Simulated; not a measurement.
Ge with two functionals, biaxial strain +2.44 %, plane normal [001], relaxed out of plane

Consider Ge in the diamond structure (space group Fd-3m, No. 227; a = 5.762 Å). Axes: x, y, z lie along the cube axes.

(Cell as relaxed with PBE.)

Levels (PAW, earlier PAW set): PBE (420 eV, no spin-orbit coupling); r2SCAN (500 eV, without spin-orbit coupling).

Each level relaxes its own structure.

| base | PBE | r2SCAN |
|---|---|---|
| volume per atom | 23.92 Å³ | 22.82 Å³ |
| lattice parameter a | 5.762 Å | 5.673 Å |
| band gap | zero | 0.37 eV |

The change: tensile biaxial strain of 2.44 % in the plane normal to [001], as in epitaxy on a mismatched substrate; the out-of-plane cell vector and the atoms relax.

```csv
quantity,PBE,r2SCAN
energy relative to the base (free energy F),+9.4 meV/atom,+11 meV/atom
"pressure (mean of the normal stresses, compression positive)",-1.7 GPa,-2.0 GPa
volume per atom,24.66 Å³,23.54 Å³
```

PBE's energy relative to the base lies 1.6 meV/atom below r2SCAN's; PBE's pressure lies 0.37 GPa above r2SCAN's; PBE's volume per atom lies 1.12 Å³ above r2SCAN's (4.7 %). Neither level is exact; r2SCAN is the comparison here, not a measurement.

Stability against distortions was not tested. The zero or small gap of Ge and Ge under biaxial strain +2.44 %, plane normal [001], relaxed out of plane can change with the level of theory.
